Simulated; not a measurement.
**Li2Se: response to strain**

Consider Li₂Se in the anti-fluorite structure (space group Fm-3m, No. 225).

```
CELL_PARAMETERS angstrom
      0.00000     2.97241     2.97241
      2.97241     0.00000     2.97241
      2.97241     2.97241     0.00000
ATOMIC_POSITIONS crystal
  Li 0.25000 0.25000 0.25000
  Li 0.75000 0.75000 0.75000
  Se 0.00000 0.00000 0.00000
```

Cartesian axes are those of the cell as printed.

Strains are applied to the cell and any free atomic positions relax.

Level of theory: PBEsol (PAW; 420 eV plane waves; without spin-orbit coupling).

```
uniaxial strain ε_zz (%)  band gap (eV)
------------------------  -------------
-3                                 2.64
-2.5                               2.67
-2                                 2.70
-1.5                                  ?
-1                                 2.76
-0.5                               2.79
0                                  2.82
```

Q: Fit E_g = E₀ + Dε (ε in %) to the rows shown and predict the withheld row.

A: Least squares on the printed values gives E₀ = 2.82 eV, D = 60.0 meV per % of strain (largest residual 0.00 eV); this predicts 2.73 eV, and the run gives 2.73 eV, in agreement.

Whether these cells are dynamically stable was not tested.
